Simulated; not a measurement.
A dielectric-response calculation of SnHgF₆ (R-3, 8 atoms in the cell) with the program.

Method: LDA (PW92), default PAW files made with PBE (plane waves).

```
SnHgF6
1.0
    2.62798     1.51727     5.12496
   -2.62798     1.51727     5.12496
    0.00000    -3.03453     5.12496
Sn Hg F
1 1 6
Cartesian
  0.00000   0.00000   0.00000
  0.00000   0.00000   7.68744
 -0.83444  -1.65133   6.29068
  0.83444   1.65133   9.08420
  1.84731   0.10302   6.29068
 -1.84731  -0.10302   9.08420
 -1.01288   1.54831   6.29068
  1.01288  -1.54831   9.08420
```

Reference input (self-consistent single point, DFT, LDA (PW92), plane waves, default PAW files made with PBE): basis.ecutwfc = 420 eV; kpoints.mp_grid.grid = 6 6 6; hamiltonian.xc = lda; hamiltonian.pseudopotentials = {kind: paw} (the program's default PAW files); scf.occupations.method = fixed. This run's input differs from it in these lines:

Input:
```diff
@@ -16,3 +16,3 @@
 basis:
-  ecutwfc: 420.0
+  ecutwfc: 545.0
 kpoints:
@@ -24,6 +24,3 @@
   occupations: { method: fixed }
-output:
-  forces: true
-  eigenvalues: true
-  stress: true
+dielectric: {}
```

The program printed (abridged):

```
SCF iter   1: F=—  HF=-24164.065688 eV  |F-HF|=—  |Δ(HF+E_count)|=         —  Δρ=1.94e-2  dr2=3.32e-1  ethr=1.77e-3  ⟨swp⟩=4.3  Hψ=18195  notcnv=0  defer=672
all-band conjugate gradients solve this SCF's bands
preconditioner: auto → Resta (q_TF=auto, 2.519 Å⁻¹)
SCF iter   2: F=—  HF=-24163.973244 eV  |F-HF|=—  |Δ(HF+E_count)|=   9.24e-2  Δρ=5.32e-3  dr2=1.14e-2  ethr=4.37e-4  ⟨swp⟩=2.7  Hψ=9405  notcnv=0  defer=672
   [... lines left out ...]
SCF iter   7: F=—  HF=-24163.968774 eV  |F-HF|=—  |Δ(HF+E_count)|=   2.60e-5  Δρ=4.25e-6  dr2=3.08e-8  ethr=1.20e-9  ⟨swp⟩=2.2  Hψ=7552  notcnv=0  defer=292
SCF iter   8: F=—  HF=-24163.968774 eV  |F-HF|=—  |Δ(HF+E_count)|=   7.38e-9  Δρ=1.20e-6  dr2=2.19e-9  ethr=4.05e-11  ⟨swp⟩=2.2  Hψ=8373  notcnv=0  defer=292
SCF iter   9: F=—  HF=-24163.968774 eV  |F-HF|=—  |Δ(HF+E_count)|=  1.82e-10  Δρ=2.43e-7  dr2=1.22e-10  ethr=2.88e-12  ⟨swp⟩=2.0  Hψ=7967  notcnv=0  defer=292
SCF iter  10: F=-24163.968774 eV  HF=-24163.968774 eV  |F-HF|=0.00e0  |Δ(HF+E_count)|=  5.82e-11  Δρ=4.97e-8  dr2=3.89e-12  ethr=1.00e-12  ⟨swp⟩=9.6  Hψ=18117  notcnv=0
SCF 1 converged in 10 iterations: F = -24163.968774 eV  dr2 = 3.89e-12
DFPT response loops at Γ: preconditioner auto → none (the input reference at scf.mixing.eps_inf says where Resta's filter doesn't serve); β = 0.50 …
── the response to a field inside a basis, on 6×6×6 k-points: an SCF that follows is theirs, and a resumed run solves both again ──
Crystal: 8 atoms, lattice volume = 122.610 Å³
Bands: 39, of which v1, the nominal top of the filled ones, is band 38 counted from 1 (37 counted from 0)
k-points: 38 of 216
Initial density: handed on by an earlier stage of this run
Initial wavefunctions: pseudopotential atomic-orbital guess (no wavefunctions were taken with the density)
Eigensolver: Dense (38 Hₖ)
   [... lines left out ...]
Free energy (F): -24163.968774 eV
Fermi energy:    2.242330 eV
   [... lines left out ...]
        -0.55103    0.22300   -1.16708
    site 7:
        -1.26700    0.17608   -0.54999
         0.31166   -0.85116    0.27238
        -0.55103    0.22300   -1.16708
  Z* charge neutrality: 4.784e-3 e pre-enforcement
  solved inside a basis spanned on kpoints, on 6×6×6 k-points, its susceptibility summed on 10×10×10: ε∞ is read to err by 6.4e-3, Z* by 2.4e-2 e (field_mesh …
```

The run converged, with 14 iterations in all over its two SCFs (10 in the first).

Summary of the result:
* **Free energy E − TS (on the zero of these files)**: -24163.9688 eV
* **Top of the valence band (on the code's own zero)**: 2.24 eV
* **Gap on the k-point mesh**: 2.30 eV
* **ε∞ at this k-point mesh, which may be far from converged in small-gap cells (xx, yy, zz)**: 2.70, 2.70, 2.86
* **Born charges at this mesh (mean of the diagonal, e)**: Sn 3.94, Hg 2.63, F -1.10, F -1.10, F -1.10, F -1.10, F -1.10, F -1.10

The starting cell comes from a database of computed structures (which also holds hypothetical and non-ambient phases and stackings), without a prior relaxation at this level. Its lattice was rescaled by up to half a per cent. Spin-orbit coupling is off.

Cost on one core of a shared machine: roughly 8 min.
